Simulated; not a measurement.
A 33-atom cell of F interstitial in fcc Ag, charge 0, off equilibrium (a step of a relaxation). Calculation: PBE, PAW (plane waves to 420 eV). 6×6×6 shifted k-points, no spin polarisation. The relaxation began from host sites. No random moves were made, so the site's symmetry is held. Other starts of this defect can end lower.

```
33
Lattice="8.297 0.000 0.000 0.000 8.297 0.000 0.000 0.000 8.297" Properties=species:S:1:pos:R:3 pbc="T T T"
Ag     0.000     0.000     0.000
Ag     0.000     2.074     2.074
Ag     2.074     0.000     2.074
Ag     2.074     2.074     0.000
Ag     0.000     0.000     4.148
Ag     0.000     2.074     6.223
Ag     2.074     0.000     6.223
Ag     2.074     2.074     4.148
Ag     0.000     4.148     0.000
Ag     0.000     6.223     2.074
Ag     2.074     4.148     2.074
Ag     2.074     6.223     0.000
Ag     0.000     4.148     4.148
Ag     0.000     6.223     6.223
Ag     2.074     4.148     6.223
Ag     2.074     6.223     4.148
Ag     4.148     0.000     0.000
Ag     4.148     2.074     2.074
Ag     6.223     0.000     2.074
Ag     6.223     2.074     0.000
Ag     4.148     0.000     4.148
Ag     4.148     2.074     6.223
Ag     6.223     0.000     6.223
Ag     6.223     2.074     4.148
Ag     4.148     4.148     0.000
Ag     4.148     6.223     2.074
Ag     6.223     4.148     2.074
Ag     6.223     6.223     0.000
Ag     4.148     4.148     4.148
Ag     4.148     6.223     6.223
Ag     6.223     4.148     6.223
Ag     6.223     6.223     4.148
F      4.148     4.148     2.074
```

Problem. Which atoms (counted from 1) feel the largest forces, and how much energy is released by the end of this relaxation?

Solution. 
| atom | Fx | Fy | Fz | size (eV/Å) |
|---|---|---|---|---|
| Ag11 | -3.67 | 0.00 | 0.00 | 3.67 |
| Ag26 | 0.00 | 3.67 | 0.00 | 3.67 |
| Ag27 | 3.67 | 0.00 | 0.00 | 3.67 |
| Ag29 | 0.00 | 0.00 | 3.67 | 3.67 |
| Ag25 | 0.00 | 0.00 | -3.67 | 3.67 |
| Ag18 | 0.00 | -3.67 | 0.00 | 3.67 |
Relaxation lowers the energy by 2.45 eV.
